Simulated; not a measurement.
Take AgI in the rock salt structure (space group Fm-3m, No. 225; a = 6.0312 Å; a model cell, its experimental status unchecked) as the base.

Perturbation: a hydrostatic pressure of 1.5 GPa.

Levels (PAW): PBE-D3(BJ) (420 eV, no SOC); HSE06 (420 eV, no spin-orbit coupling); PBE+SOC (420 eV, with spin-orbit coupling).

At the geometry relaxed with PBE-D3(BJ), these levels gave the following band gaps, in shuffled order: (a) 0.22 eV, (b) 0.46 eV, (c) 1.58 eV.

**Question.** Match each gap to its level.

**Answer.** (a) PBE+SOC; (b) PBE-D3(BJ); (c) HSE06.

Single points use the geometry relaxed with PBE-D3(BJ). HSE06 was sampled on its mesh, a few special points and the semilocal edge points, so its gap is an upper bound. The spin-orbit shifts are approximate. With I present, leaving out spin-orbit coupling can change the band edges. Load acts through the strain it causes; cell and atoms are relaxed under it. No phonon test of stability was made. The base started in Pnma and relaxed to Fm-3m at this level. This is not the structure that AgI has at room temperature and ambient pressure. A zero or small gap of AgI under pressure 1.5 GPa can be the functional's error rather than a property of the material.
